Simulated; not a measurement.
# Element substitutions in WS2

The parent structure is WS2 in the 2H-MoS2 type structure (space group P6_3/mmc, No. 194; a = 3.115 Å, c = 11.773 Å; layered, stacked along the Cartesian z axis).

Each row replaces one element on all its sites; cell and atoms are relaxed.

Calculations: PBEsol-D3(BJ), PAW, 420 eV (spin-orbit coupling left out).

```tsv
variant	band gap	density
base	0.65 eV	8.33 g/cm³
S → Se	[?]	[?]
S → Pb	zero	14.61 g/cm³
W → Re	zero	8.95 g/cm³
```

Task: What belongs in the blanks?

Result: 
- S → Se, band gap: 0.67 eV
- S → Se, density: 10.12 g/cm³

Spin-orbit coupling, missing from the scalar runs, can matter with W. Stability against distortions was not tested. As relaxed here, Pb2W and ReS2 are hypothetical phases, not in the database extracts checked. The final runs are not spin-polarised. Pb2W changed shape or symmetry markedly on relaxing and may have left the parent's structure type. Pb2W and ReS2 have a high density of states at the Fermi level and may be magnetic at this level.
